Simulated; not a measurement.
A stack in vacuum: 3 layers of PtTe2, parallel, each shifted by (1/3,2/3) from the one below (PtTe2 octahedral (1T); facing atoms over hollows). This is a hypothetical stacking, held by symmetry during the relaxation at a fixed cell; in bulk PtTe2 the layers repeat without a shift.

All values below come from PBE+D3(BJ) (plane waves to 420 eV, PAW). No spin–orbit coupling; with elements this heavy it can move edges by tenths of an eV. Its k-point mesh 12×12×1, Fermi–Dirac width 0.05 eV. A dipole correction is on.

Predict its spacing.

The gap between facing atomic planes is 2.90, 2.90 Å, the step of the vacuum level across the stack (top less bottom) comes out as 0.00 eV and the work functions of the lower and upper faces is 4.42 and 4.42 eV.
